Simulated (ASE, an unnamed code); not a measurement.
A thermal frame of KZnF3 (cubic perovskite), cell K8Zn8F24, started from the crystal [in the CHGNet run: it stayed crystalline; mean temperature 585 K (target 570 K); density 3.67 g/cm³, volume +10 % from the start crystal's], from MD with the machine-learned potential CHGNet 0.3.0 in ASE at 570 K. The numbers are results of HSE06 (plane waves, PAW; the unnamed code), not measurements.

```yaml
plane_wave_cutoff: 420 eV
k-points: Γ only
Fermi-Dirac width: 0.049 eV
spin: not polarised; no spin-orbit coupling
```

A check of the k-sampling: on the last frame of the same run a denser mesh moved the PBE forces by 0.007 eV/Å rms, the static pressure by 0.01 GPa and the free energy by 1 meV/atom. Warnings of the run: stress exchange threshold loose, stress scf threshold loose.

```xyz
40
Lattice="8.3589 0.0000 0.0000 0.0000 8.3589 0.0000 0.0000 0.0000 8.3589" Properties=species:S:1:pos:R:3 pbc="T T T"
K      0.1240    -0.7414     0.2228
Zn     2.3713     1.4687     1.7654
F      2.4680    -0.5993     1.7312
F      0.3586     1.5579     1.5785
F      2.2343     1.4590    -0.1743
K      0.6450    -0.4008     3.9811
Zn     2.4906     1.4470     6.0897
F      2.6645    -0.5040     5.9377
F      0.5296     1.5972     5.8809
F      2.4800     1.5268     3.7256
K      0.3696     3.5912    -0.2782
Zn     2.5932     5.7245     1.9689
F      2.6290     3.7477     1.9925
F      0.5837     5.4561     2.2142
F      2.4143     5.3528    -0.2206
K      0.5788     3.8464     4.1349
Zn     2.6400     5.8059     6.0946
F      2.2566     3.8161     5.9464
F      0.3255     6.2983     6.0617
F      2.8193     5.7007     4.0097
K      4.6218    -0.3597    -0.1932
Zn     6.5223     1.5093     1.8690
F      6.6397    -0.4042     1.7827
F      4.4684     1.2966     1.7985
F      6.7293     1.4194    -0.3877
K      4.6263    -0.2930     3.7334
Zn     6.9585     1.6107     6.0282
F      6.6940    -0.4087     5.8386
F      4.4127     1.9262     6.2500
F      6.4833     1.7401     4.0278
K      4.2561     3.7261    -0.0357
Zn     6.7100     5.5283     2.0633
F      6.5065     3.5709     1.6243
F      4.8170     5.9567     1.8764
F      7.0388     5.7600     0.0598
K      4.7244     4.0835     4.2950
Zn     6.7832     5.9172     6.3099
F      6.7796     3.9666     6.1187
F      4.6483     5.9138     6.2901
F      6.5275     5.4994     3.9617
```

Problem. Give the forces on all atoms (eV/Å), the static pressure (no kinetic part), the Kohn-Sham gap at the supercell's Γ point.

Solution. 
```tsv
atom	Fx Fy Fz
K1	1.075 0.645 -0.545
Zn2	0.194 0.528 0.497
F3	-0.152 -0.673 0.194
F4	-0.471 0.034 0.816
F5	0.475 0.179 -0.840
K6	-0.268 -0.228 0.016
Zn7	0.672 0.864 0.041
F8	0.009 -0.182 0.057
F9	0.162 0.071 -0.095
F10	-0.196 -0.205 0.586
K11	0.016 0.048 0.260
Zn12	0.024 -0.227 -0.241
F13	0.180 -0.428 -0.136
F14	-0.673 0.767 -0.257
F15	-0.046 1.041 -0.017
K16	-0.174 -0.249 -0.207
Zn17	-0.510 -0.142 0.264
F18	0.329 0.015 0.274
F19	0.659 -0.558 0.004
F20	-0.351 0.625 0.170
K21	-0.011 -0.145 -0.150
Zn22	0.420 1.043 -0.182
F23	0.050 -0.171 0.677
F24	0.297 0.578 -0.371
F25	-0.029 0.226 -0.078
K26	0.014 -0.347 0.504
Zn27	-1.364 -0.113 -0.107
F28	-0.303 -0.083 0.194
F29	-0.429 -0.371 -0.148
F30	0.381 0.000 -0.028
K31	0.638 -0.357 -0.221
Zn32	0.337 0.039 -0.703
F33	0.012 -0.687 0.301
F34	-1.142 -0.161 -0.211
F35	-0.570 -0.278 -0.448
K36	-0.572 -1.263 0.019
Zn37	-0.276 0.106 -0.424
F38	0.291 -0.716 0.232
F39	0.313 -0.076 0.225
F40	0.990 0.853 0.078
```
* **static pressure (no kinetic part)**: -1.73 GPa
* **Kohn-Sham gap at the supercell's Γ point**: 5.90 eV
